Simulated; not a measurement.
**Rock-salt LaN**

All values below come from rVV10 (PAW).

Settings: plane-wave cutoff 500 eV, 14×14×14 k mesh, Fermi–Dirac smearing 0.05 eV, scalar-relativistic PAW data made under PBE.

Cell (relaxed at this level):

Space group Fm-3m (No. 225); a = b = c = 5.340 Å, α = β = γ = 90.00°

```json
[
 {"atom": "La", "site": "4a", "symmetry": "m-3m", "x": "0.0000", "y": "0.0000", "z": "0.0000"},
 {"atom": "N", "site": "4b", "symmetry": "m-3m", "x": "0.5000", "y": "0.5000", "z": "0.5000"}
]
```
(The calculation used a cell of 2 atoms; values per cell refer to that cell.)

For rock-salt LaN, the band gap is zero (no gap).

Spin–orbit coupling is not included.

Static lattice: no zero-point or thermal effects.

The result took roughly 40 core-seconds.
